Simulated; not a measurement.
Step 1 of the relaxation of B on the C site + 1 H in diamond, charge 0: positions (Å) and forces (eV/Å). These are PBE, PAW (plane waves to 420 eV) values and carry that method's errors. Γ-point k-points, no spin polarisation. The relaxation began from host sites, with small random moves. Other starts of this defect can end lower.

```
217
Lattice="10.7146 0.0000 0.0000 0.0000 10.7146 0.0000 0.0000 0.0000 10.7146" Properties=species:S:1:pos:R:3:forces:R:3 pbc="T T T"
B     -0.2820    -0.2580    -0.2467    4.3395    2.7656   -2.2937
C      0.0405     1.7779     1.8293   -1.7677    3.7094    0.2359
C      1.0160     1.0942     1.0487    2.6379   -2.7662   -1.0064
C      0.8546     2.7063     2.7157    1.4571   -0.2554   -0.4594
C      1.8241    -0.0460     1.7902   -0.5534    3.0662    0.6143
C      1.8318     1.8011    -0.0354   -0.2611    0.9590    3.6195
C      2.6343     0.8640     2.7069    2.6329    0.5213   -0.4197
C      2.6755     2.6471     0.9438    1.0315    2.2205   -2.4480
C      0.0348     0.0246     3.5293   -0.9955   -0.5281    1.4681
C      0.0080     1.7898     5.3568   -0.4741   -0.2878    0.0747
C      0.8862     0.8890     4.4691    0.6717    0.3022   -0.0211
C      0.8972     2.6797     6.2580   -0.2975    0.1538   -0.3646
C      1.7904    -0.0021     5.3647   -0.2103   -0.0353   -0.4159
C      1.7831     1.7899     3.5791   -0.6112   -0.0278    0.4133
C      2.6775     0.9000     6.2448    0.0920   -0.1269    0.4068
C      2.6767     2.6870     4.4618    0.2490   -0.4073    0.1107
C      0.0059    -0.0210     7.0872   -0.5741    0.8836    1.9431
C     -0.0015     1.7686     8.8714   -0.1433    1.1112    2.1237
C      0.9039     0.9319     7.9918   -0.6990   -1.7747    1.1568
C      0.9057     2.6912     9.8790   -0.6836   -0.4118   -2.8333
C      1.7620     0.0491     8.9538    1.4206   -1.9196   -1.2351
C      1.7816     1.7936     7.1445    0.7051    0.3120   -0.6854
C      2.7152     0.8798     9.8675   -1.2237    0.3569   -2.3551
C      2.6773     2.6866     8.0401   -0.0956   -0.4446   -0.0158
C     -0.0580     3.5823     0.0112    2.2535   -0.2976   -0.1939
C      0.0043     5.3575     1.7937    0.1315    0.1620   -0.2039
C      0.8937     4.4657     0.9018   -0.3922   -0.0729   -0.0961
C      0.8939     6.2544     2.6866   -0.1000    0.0220   -0.2001
C      1.7890     3.5673     1.7930   -0.7871    0.0356    0.2826
C      1.7858     5.3663     0.0009   -0.2081   -0.5997    0.1229
C      2.6702     4.4638     2.6756    0.3079   -0.0353    0.0961
C      2.6772     6.2496     0.9017   -0.1232    0.2779   -0.4304
C     -0.0090     3.5713     3.5711   -0.1004    0.6679    0.6653
C     -0.0014     5.3646     5.3521    0.1604   -0.2626    0.1431
C      0.8984     4.4671     4.4578   -0.4962    0.0972    0.3291
C      0.8915     6.2568     6.2442    0.1131   -0.3087    0.2524
C      1.7859     3.5782     5.3513   -0.1131   -0.1476    0.2653
C      1.7787     5.3594     3.5768    0.3508   -0.1192   -0.3264
C      2.6699     4.4629     6.2513    0.4667    0.1731   -0.1661
C      2.6815     6.2473     4.4564   -0.1556    0.0286    0.3120
C     -0.0089     3.5700     7.1426   -0.0338    0.1135    0.3765
C      0.0008     5.3647     8.9237    0.0598   -0.3329    0.2174
C      0.8839     4.4644     8.0351    0.3409   -0.0159   -0.0538
C      0.8858     6.2461     9.8255    0.3455    0.2045   -0.0904
C      1.7900     3.5674     8.9221   -0.4847    0.4798    0.9508
C      1.7939     5.3555     7.1398   -0.6015    0.1070    0.0278
C      2.6821     4.4605     9.8291   -0.1749    0.2904   -0.3385
C      2.6831     6.2442     8.0310   -0.1950    0.3218    0.2650
C     -0.0402     7.0989    -0.0053    1.5388    2.6488   -0.2771
C     -0.0507     8.9609     1.7869    1.7176   -0.5372   -0.1379
C      0.8457     8.0713     0.9040    0.8246   -1.7652   -0.0793
C      0.9037     9.8508     2.6273   -0.8211   -1.2858    1.7938
C      1.7870     7.1420     1.7946   -0.5077    0.6128   -0.1888
C      1.7712     8.9690     0.0422   -0.2984   -2.2553   -1.8570
C      2.6869     8.0384     2.6812   -0.2610   -0.3766    0.2963
C      2.6439     9.7765     0.9113    2.2869    1.8120   -0.6193
C      0.0076     7.1388     3.5735   -0.7129    0.7821   -0.1120
C     -0.0059     8.9357     5.3571    0.2973   -0.2858   -0.2769
C      0.8842     8.0384     4.4652    0.3692    0.0202   -0.1014
C      0.8928     9.8128     6.2504    0.4184    0.0715   -0.6087
C      1.7894     7.1349     5.3568   -0.1363    0.3974   -0.1127
C      1.7907     8.9325     3.5781   -0.4274   -0.0364   -0.6999
C      2.6760     8.0275     6.2513    0.1198   -0.0253   -0.1603
C      2.6748     9.8158     4.4589    0.2990    0.2832    0.3928
C     -0.0089     7.1417     7.1435    0.0355    0.1761   -0.3789
C     -0.0571     8.9432     8.9403    2.4542   -0.9912   -1.7837
C      0.8333     8.0411     8.0308    1.7671   -0.3666    0.4025
C      0.9497     9.8025     9.8227   -2.1193    0.6341   -1.4284
C      1.7933     7.1420     8.9337   -1.0806    0.8085   -0.2267
C      1.7892     8.9220     7.1385   -0.7084   -0.2110    0.2105
C      2.6711     8.0909     9.7989   -0.0430   -2.2466    1.7776
C      2.7067     9.7788     8.0048   -1.1698    2.3675    1.2620
C      3.5927    -0.0410    -0.0383   -0.8350    1.2284    2.6205
C      3.5687     1.7943     1.7863   -0.1422   -1.4135    0.6872
C      4.4728     0.8961     0.8923   -0.4307   -0.6360    0.0736
C      4.4599     2.6725     2.6833    0.1438    0.0374   -0.0735
C      5.3624    -0.0061     1.7900   -0.0587    0.3472   -0.2528
C      5.3488     1.7851     0.0027    0.7319   -0.0471   -0.0255
C      6.2550     0.8892     2.6720   -0.0717    0.0512    0.3961
C      6.2577     2.6824     0.8963   -0.5403   -0.0206    0.0675
C      3.5691     0.0087     3.5715   -0.1280   -0.3971    0.5292
C      3.5786     1.7884     5.3622   -0.3683    0.0263   -0.3086
C      4.4604     0.8858     4.4682    0.2510    0.3295    0.0047
C      4.4619     2.6848     6.2441    0.0094   -0.2409    0.3388
C      5.3604     0.0022     5.3655   -0.1852   -0.1887   -0.1361
C      5.3564     1.7769     3.5703    0.0468    0.0811    0.1235
C      6.2547     0.8901     6.2575   -0.1557    0.2734   -0.1829
C      6.2553     2.6734     4.4696   -0.3046    0.0637   -0.4078
C      3.5702     0.0070     7.1485    0.1105   -0.4910   -0.4769
C      3.5708     1.7921     8.9225    0.3272   -0.2256    0.7027
C      4.4617     0.8980     8.0429    0.0067    0.0542   -0.3162
C      4.4731     2.6776     9.8241   -0.4325    0.1083   -0.0411
C      5.3538     0.0071     8.9247    0.4470   -0.2395    0.3570
C      5.3563     1.7945     7.1412    0.0252   -0.3191    0.0571
C      6.2560     0.8881     9.8267    0.2211    0.0110   -0.0341
C      6.2516     2.6785     8.0271    0.0449   -0.0171    0.6344
C      3.5783     3.5775    -0.0005   -0.1799   -0.3472    0.7023
C      3.5717     5.3503     1.7801   -0.2428    0.2218    0.2740
C      4.4557     4.4668     0.8926    0.5468   -0.1921   -0.1083
C      4.4581     6.2472     2.6730    0.2020    0.0223    0.2319
C      5.3560     3.5630     1.7883   -0.0899    0.3796   -0.0609
C      5.3652     5.3530     0.0000   -0.3973    0.1878    0.0017
C      6.2426     4.4691     2.6777    0.2216   -0.4153    0.1248
C      6.2561     6.2435     0.8942   -0.2297    0.1898    0.1677
C      3.5671     3.5657     3.5663    0.1094    0.4315    0.2436
C      3.5746     5.3646     5.3530   -0.2037   -0.3473    0.1835
C      4.4674     4.4729     4.4642   -0.2017   -0.5276   -0.0424
C      4.4556     6.2518     6.2492    0.5574   -0.0817    0.1199
C      5.3551     3.5629     5.3567    0.1421    0.5671    0.0266
C      5.3504     5.3517     3.5728    0.2959    0.3259   -0.0561
C      6.2497     4.4629     6.2591    0.0198    0.0121   -0.3314
C      6.2541     6.2494     4.4725   -0.2827    0.0096   -0.4516
C      3.5653     3.5709     7.1495    0.2489    0.1466   -0.3158
C      3.5644     5.3619     8.9260    0.4078   -0.3763    0.2053
C      4.4676     4.4583     8.0417   -0.3028    0.2837   -0.0392
C      4.4633     6.2491     9.8129   -0.0393    0.0746    0.4454
C      5.3523     3.5690     8.9359    0.3525    0.0407   -0.2686
C      5.3582     5.3576     7.1520   -0.0929   -0.1189   -0.3112
C      6.2413     4.4644     9.8232    0.4506   -0.0543    0.0644
C      6.2506     6.2565     8.0295   -0.0243   -0.0542    0.4260
C      3.5738     7.1379     0.0070   -0.2481    0.6281   -0.6613
C      3.5688     8.9232     1.7922    0.1297   -0.2110   -0.0584
C      4.4675     8.0354     0.8844   -0.2152   -0.0688    0.5437
C      4.4664     9.8253     2.6867   -0.2668    0.0591   -0.4729
C      5.3494     7.1470     1.7874    0.4273   -0.2699   -0.1055
C      5.3518     8.9266     0.0068    0.5565    0.1793   -0.4061
C      6.2590     8.0349     2.6804   -0.5413    0.0102   -0.1440
C      6.2554     9.8259     0.8868   -0.0279   -0.2255    0.8684
C      3.5731     7.1345     3.5738   -0.0434    0.3531   -0.0925
C      3.5792     8.9293     5.3525   -0.5447   -0.0598    0.2690
C      4.4620     8.0415     4.4711    0.2989   -0.4602   -0.2993
C      4.4573     9.8254     6.2462    0.4351    0.0868    0.1919
C      5.3656     7.1398     5.3588   -0.2804    0.2717    0.1287
C      5.3489     8.9320     3.5709    0.3745   -0.1039    0.2174
C      6.2574     8.0402     6.2535   -0.3702   -0.1293   -0.2238
C      6.2441     9.8222     4.4710    0.1142    0.1088   -0.1887
C      3.5780     7.1395     7.1482   -0.3762    0.0750   -0.3068
C      3.5695     8.9318     8.9371    0.3622    0.1317   -0.8423
C      4.4597     8.0347     8.0284    0.2539   -0.0741    0.6988
C      4.4655     9.8260     9.8296    0.4733   -0.7210   -1.0141
C      5.3503     7.1467     8.9332    0.3418   -0.0709   -0.3455
C      5.3506     8.9246     7.1473    0.2838    0.2966   -0.2497
C      6.2569     8.0310     9.8252   -0.6308    0.0596   -0.1230
C      6.2557     9.8265     8.0307   -0.2827    0.0354    0.4282
C      7.1833    -0.0015     0.0446   -1.7574   -0.3416   -1.8914
C      7.1476     1.7930     1.7830   -0.9281    0.3157    0.6184
C      7.9877     0.9181     0.9180    2.5095   -0.8851   -0.0476
C      8.0408     2.6849     2.6830   -0.1299   -0.1448   -0.1885
C      8.8752     0.0016     1.8125    2.7022    0.9546   -0.9994
C      8.9376     1.8195     0.0488   -1.3729   -1.8445   -2.5881
C      9.8620     0.9365     2.6876   -1.6582   -1.8980   -0.4573
C      9.7772     2.6840     0.8531    2.1841    0.3703    2.9123
C      7.1414    -0.0030     3.5799    0.2122    0.1122    0.0967
C      7.1347     1.7880     5.3550    0.6143   -0.1630    0.3100
C      8.0442     0.8907     4.4674   -0.5778    0.0667   -0.1568
C      8.0357     2.6806     6.2590   -0.1507   -0.2335   -0.2328
C      8.9247    -0.0052     5.3513    0.1442    0.3132    0.0262
C      8.9222     1.7880     3.5659    0.8712    0.2839    0.5199
C      9.8145     0.8941     6.2450    0.5414    0.0057   -0.3687
C      9.8264     2.6737     4.4703   -0.5077    0.4900   -0.0272
C      7.1494     0.0054     7.1465    0.2004   -0.2980   -0.1899
C      7.1443     1.7920     8.9352    0.5399   -0.3795    0.1364
C      8.0884     0.8667     8.0231   -2.4924    0.5671    1.1440
C      8.0257     2.7066     9.8738    0.3384   -0.9057   -1.8478
C      8.9132    -0.0412     8.9695   -0.4028    1.3028   -3.0989
C      8.9309     1.7833     7.1515    0.2907   -0.0369    0.0346
C      9.8256     0.9050     9.7631   -2.1132    0.6234    0.4396
C      9.7906     2.6925     8.0854    1.2979   -0.5113   -2.3804
C      7.1475     3.5714     0.0078   -0.6555    0.5327    0.1467
C      7.1451     5.3524     1.7930   -0.1348    0.0703   -0.3151
C      8.0361     4.4567     0.8883   -0.0979    0.6076    0.5993
C      8.0305     6.2453     2.6839    0.2112    0.2051   -0.3537
C      8.9296     3.5749     1.7941   -0.2106   -0.0713   -0.4675
C      8.9289     5.3650     0.0047   -0.1797   -0.4245   -0.0935
C      9.8244     4.4694     2.6716   -0.2228   -0.0227    0.3213
C      9.8267     6.2508     0.8854   -0.6065   -0.2887    0.7852
C      7.1477     3.5685     3.5645   -0.3051    0.1196    0.4402
C      7.1438     5.3647     5.3522   -0.0319   -0.5813    0.3194
C      8.0370     4.4563     4.4681   -0.1035    0.4442   -0.2999
C      8.0346     6.2442     6.2437    0.2261    0.4153    0.3175
C      8.9225     3.5779     5.3574    0.4195   -0.4100    0.2551
C      8.9228     5.3632     3.5684    0.2973   -0.2192    0.2327
C      9.8294     4.4600     6.2485   -0.3144    0.3400    0.0095
C      9.8252     6.2584     4.4657   -0.2057   -0.2067   -0.0930
C      7.1435     3.5633     7.1466    0.0612    0.4944   -0.1048
C      7.1427     5.3604     8.9373    0.0547   -0.1200   -0.4727
C      8.0421     4.4674     8.0302   -0.3677   -0.1015    0.3485
C      8.0443     6.2471     9.8203   -0.3343    0.1110    0.1293
C      8.9238     3.5778     8.9249   -0.4350    0.3058    1.2949
C      8.9350     5.3583     7.1496   -0.1554   -0.0218   -0.4267
C      9.8166     4.4702     9.8263   -0.1407    0.3360   -0.5508
C      9.8244     6.2587     8.0350   -0.1684   -0.2925   -0.0018
C      7.1436     7.1380     0.0074   -0.2280   -0.2562   -1.0012
C      7.1387     8.9219     1.7822    0.5490    0.2276    0.0430
C      8.0128     8.0242     0.8388    1.3999    0.2376    2.6436
C      8.0758     9.8297     2.7228   -2.1245   -0.3557   -1.5182
C      8.9323     7.1513     1.7842   -0.8900   -0.2177   -0.1628
C      8.9771     8.8974     0.0168   -3.0613    0.2781   -0.5876
C      9.7743     8.0704     2.6914    1.7411   -1.0576   -0.8034
C      9.8681     9.8326     0.8563   -5.8897   -2.8486    5.4328
C      7.1379     7.1374     3.5669    0.3063    0.1889    0.3003
C      7.1390     8.9349     5.3520    0.2205   -0.3820    0.2365
C      8.0439     8.0321     4.4626   -0.5229    0.2798    0.0547
C      8.0355     9.8131     6.2527   -0.1695    0.3671   -0.3709
C      8.9272     7.1506     5.3620    0.1778   -0.1513   -0.2136
C      8.9344     8.9356     3.5695   -0.3410   -0.0989    1.0281
C      9.8260     8.0439     6.2495   -0.4549   -0.2551    0.0208
C      9.8200     9.8228     4.4557    0.7000    0.3073   -0.1264
C      7.1434     7.1499     7.1372    0.0457   -0.1187    0.1889
C      7.1457     8.9317     8.9370   -0.3067   -0.5561   -0.1615
C      8.0321     8.0432     8.0396    0.0022   -0.5671   -0.3444
C      8.0445     9.7627     9.8277    0.0944    2.0630    1.0758
C      8.9279     7.1371     8.9222   -0.2978    0.8838    0.1313
C      8.9306     8.9363     7.1479   -0.8082   -0.8743   -0.6759
C      9.7981     8.0898     9.8096    0.6491   -3.6226    0.3476
C      9.7757     9.7997     8.0045    1.8816    1.3468    1.3985
H      0.4396     0.4928     0.4877   -0.8858   -0.8545   -1.0064
```

The cell's energy here lies 5.20 eV above the relaxed end, reached after 21 steps.
